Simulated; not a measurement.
# CdSnN2, pressure series

Base system: CdSnN₂ (space group Pna2_1, No. 33; a = 6.1300 Å, b = 7.2347 Å, c = 5.8012 Å; a cell from a computed database, its experimental status unchecked).

Cell and atoms are relaxed at each pressure.

Level of theory: PBE (PAW; 420 eV plane waves; scalar-relativistic without spin-orbit coupling).

Notes on the quantities. enthalpy: H = E + PV relative to the base's energy.

```
case              shortest interatomic distance       enthalpy
----------------  -----------------------------  -------------
base                                 3.935 bohr              –
pressure −2 GPa                      3.953 bohr  -0.20 eV/atom
pressure −1 GPa                      3.944 bohr  -0.10 eV/atom
pressure 0.3 GPa                     3.932 bohr  +0.03 eV/atom
pressure 0.7 GPa                     3.929 bohr  +0.07 eV/atom
pressure 1.5 GPa                     3.922 bohr  +0.15 eV/atom
pressure 3 GPa                       3.910 bohr  +0.30 eV/atom
pressure 5 GPa                       3.894 bohr  +0.49 eV/atom
pressure 7.5 GPa                            [?]  +0.73 eV/atom
pressure 10 GPa                      3.860 bohr  +0.97 eV/atom
```

Problem. Complete the table.

Solution. 
- pressure 7.5 GPa, shortest interatomic distance: 3.877 bohr

Load acts through the strain it causes; cell and atoms are relaxed under it. Whether these cells are dynamically stable was not tested. Competing high-pressure phases were not computed. The final runs are not spin-polarised.
